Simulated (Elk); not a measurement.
```xyz
4
Lattice="3.2425 0.0000 0.0000 -1.6213 2.8081 0.0000 0.0000 0.0000 19.5676" Properties=species:S:1:pos:R:3 pbc="T T T"
Hf     0.0000     1.8721     6.0000
Hf     1.6213     0.9360     8.5225
Hf     0.0000     1.8721    11.0451
Hf     1.6213     0.9360    13.5676
```

Method: PBE, spin-orbit coupling in second variation, all-electron FP-LAPW, Elk's shipped species files, LAPW+lo basis in Elk.

The set-up and first iterations of an Elk log for a (001) slab of Hf (cut from a parent of space group no. 194; 4 atoms in the cell):

```
│ Elk code version 10.2.4 │

All units are atomic (Hartree, Bohr, etc.)

│ Ground-state run starting from atomic densities │

Lattice vectors :
   6.127437644     -0.1593133787E-06   0.000000000
  -3.063718684       5.306516740       0.000000000
   0.000000000       0.000000000       36.97740491

Unit cell volume      :    1202.333261
Brillouin zone volume :   0.2063073705

Muffin-tin inner radius fraction :   0.1000000000E-01

Nuclei treated as point charges

Species :    1 (Hf)
 parameters loaded from : Hf.in
 name : hafnium
 nuclear charge    :   -72.00000000
 electronic charge :    72.00000000
 atomic mass :    325367.3656
 muffin-tin radius :    2.800000000
 number of radial points in muffin-tin :    697
 atomic positions (lattice), magnetic fields (Cartesian) :
   1 :   0.33333333  0.16666667  0.30662900    0.00000000  0.00000000  0.00000000
   2 :  -0.33333333 -0.16666667  0.43554100    0.00000000  0.00000000  0.00000000
   [... lines left out ...]
 using average radius
Maximum |G+k| for APW functions       :    2.678571429
Maximum (1/2)|G+k|²                   :    3.587372449
Maximum |G| for potential and density :    14.00000000
 potential will be trimmed for |G| > 2 gkmax
Constant for pseudocharge density :   10
Radial integration step length :    4

G-vector grid sizes :     28    28   168
Number of G-vectors :    55791

Maximum angular momentum used for
 APW functions                      :    8
 outer part of muffin-tin           :    6
 inner part of muffin-tin           :    3

Total nuclear charge    :   -288.0000000
Total core charge       :    184.0000000
Total valence charge    :    104.0000000
Total excess charge     :    0.000000000
Total electronic charge :    288.0000000

Effective Wigner radius, rₛ :   0.9988829222

Number of empty states         :   40
Total number of valence states :  184
Total number of core states    :  184

Total number of local-orbitals :  108

Exchange-correlation functional :     20     0     0
 Perdew-Burke-Ernzerhof, Phys. Rev. Lett. 77, 3865 (1996)
 gradient requirement :    1
 generalised gradient approximation (GGA)

Smearing type :    0
 Gaussian
Smearing width :   0.1837470000E-02
Effective electronic temperature (K) :    580.2271348

Mixing type :    3
 Broyden mixing, J. Phys. A: Math. Gen. 17, L317 (1984)

Kohn-Sham potential initialised from atomic data
│ Self-consistent loop started │
│ Loop number : 1 │
 total energy                :     -60536.5074026
 total moment                :   0.1684653147E-18  0.1629476363E-18  0.6387593863E-18
│ Loop number : 2 │
 total energy                :     -60506.7911632
 total moment                :   0.1356833969E-16  0.2030196369E-16  0.8887591631E-18
RMS change in Kohn-Sham potential (target) :   0.2927686578     (  0.1000000000E-05)
Absolute change in total energy (target)   :    29.71623942     (  0.1000000000E-03)
│ Loop number : 3 │
 total energy                :     -60446.3973655
 total moment                :   0.8621576461E-16  0.8587336854E-16  0.7466429095E-18
RMS change in Kohn-Sham potential (target) :   0.1449583883     (  0.1000000000E-05)
Absolute change in total energy (target)   :    67.82285752     (  0.1000000000E-03)
│ Loop number : 4 │
 total energy                :     -60455.0548004
 total moment                :   0.3008419806E-16 -0.6709760677E-16  0.5212320162E-18
RMS change in Kohn-Sham potential (target) :   0.1514283648     (  0.1000000000E-05)
Absolute change in total energy (target)   :    8.298279495     (  0.1000000000E-03)
│ Loop number : 5 │
 total energy                :     -60446.8402787
 total moment                :   0.6638590911E-17 -0.1941189248E-15  0.2141523471E-18
RMS change in Kohn-Sham potential (target) :   0.1514576618     (  0.1000000000E-05)
Absolute change in total energy (target)   :    10.28909155     (  0.1000000000E-03)
   [... lines left out ...]
```

Question: Will this run converge, and how will it end?

Answer: The run ended unconverged after 100 iterations. It gives no final result for the task that was set. The log goes on:

```
 total energy                :     -60391.7098076
 total moment                :   0.8259112427E-16 -0.3421502949E-15  0.7019195421E-18
   [... lines left out ...]
│ Loop number : 98 │
 total energy                :     -60391.7096307
 total moment                :   0.8211520288E-16 -0.3429983553E-15  0.9033766702E-18
RMS change in Kohn-Sham potential (target) :   0.7368082065E-05 (  0.1000000000E-05)
Absolute change in total energy (target)   :   0.8381137013E-04 (  0.1000000000E-03)
│ Loop number : 99 │
 total energy                :     -60391.7090905
 total moment                :   0.8141191584E-16 -0.3418004445E-15  0.6099609622E-18
RMS change in Kohn-Sham potential (target) :   0.7110297971E-05 (  0.1000000000E-05)
Absolute change in total energy (target)   :   0.5611095039E-03 (  0.1000000000E-03)
│ Loop number : 100 │
Reached self-consistent loops maximum

Energies :
 Fermi                       :     0.944215386878E-01
 xc effective B-field        :    -0.263407851989E-06
 external B-field            :      0.00000000000
 total energy                :     -60391.7098482
 (external B-field energy excluded from total)

Density of states at Fermi energy :    131.7846119
 (states/Hartree/unit cell)

Estimated indirect band gap :   0.3494409259E-02
 from k-point     11 to k-point     12
Estimated direct band gap   :   0.4525239186E-02
 at k-point      8

Charges :
 core                        :    184.0000000
 valence                     :    104.0000000
 interstitial                :    6.786404392
 muffin-tins (core leakage)
  species :    1 (Hf)
   atom    1                 :    70.22749864     (  0.3249944456E-06)
   atom    2                 :    70.37929916     (  0.3278926641E-06)
   atom    3                 :    70.37929916     (  0.3278926641E-06)
   [... lines left out ...]
   atom    2                 :   0.1216282773E-19  0.1391458329E-20 -0.6440746698E-20
   atom    3                 :   0.1216282773E-19  0.1391458329E-20 -0.6440746698E-20
   atom    4                 :  -0.1698425071E-18  0.6413000129E-19 -0.1820384226E-19
 total in muffin-tins        :  -0.3153593588E-18  0.1310429192E-18 -0.4928917791E-19
 total moment                :   0.8153882747E-16 -0.3423573042E-15  0.6944237579E-18

│ Self-consistent loop stopped │
```

The starting cell comes from a database of computed structures (which also holds hypothetical and non-ambient phases and stackings), without a prior relaxation at this level. The slab is cut from that crystal, and its faces are unrelaxed. Its lattice was rescaled in the plane by a random factor within 2.5 % of one. Values depend on the basis (sphere radii, cutoffs, local orbitals), which need not be converged.

The run was DFT, PBE, spin-orbit coupling in second variation, all-electron FP-LAPW, Elk's shipped species files, LAPW+lo basis. Main settings of its input:

```
key               value
--------  -------------
xctype               20
spinorb            true
rgkmax              7.5
stype                 0
swidth    0.00183747 Ha
ngridk            9 9 1
gmaxvr        14 1/bohr
nxoapwlo              1
lmaxi                 3
nempty      10 per atom
maxscl              100
```
